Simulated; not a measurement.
Data:

```
CELL_PARAMETERS angstrom
      4.78039     0.00000    -0.00786
      0.00000     4.86121     0.00000
     -0.86521     0.00000     4.92700
ATOMIC_POSITIONS crystal
  Ti 0.27862 0.44502 0.71358
  Ti 0.72138 0.55498 0.28642
  Ti 0.72138 0.94502 0.78642
  Ti 0.27862 0.05498 0.21358
  O  0.44376 0.74139 0.96946
  O  0.55624 0.25861 0.03054
  O  0.55624 0.24139 0.53054
  O  0.44376 0.75861 0.46946
  O  0.06522 0.32784 0.34667
  O  0.93478 0.67216 0.65333
  O  0.93478 0.82784 0.15333
  O  0.06522 0.17216 0.84667
```

Calculation: PBEsol, rigid bands (plane waves, PAW, scalar-relativistic). How the cell was made: cell and atoms relaxed with PBEsol.

Question: What conductivity effective mass do dilute electrons have at 300 K?

Answer: 1.93 (x), 1.98 (y), 9.5 (z) mₑ.

Question: What conductivity effective mass do dilute holes have at 300 K?

Answer: 1.70 (x), 1.72 (y), 2.1 (z) mₑ.

Question: And the band gap?

Answer: 2.25 eV at this level; semilocal functionals usually fall short of the measured gap.

Rigid bands, one relaxation time for all states, no polarons. Spin-orbit coupling is left out; where it splits the top of the valence band it changes the hole mass and lowers the gap by about a third of the splitting.

TiO2 (P2_1/c) is not the form stable at room temperature and pressure; it is a metastable, high-pressure, high- or low-temperature or hypothetical form.
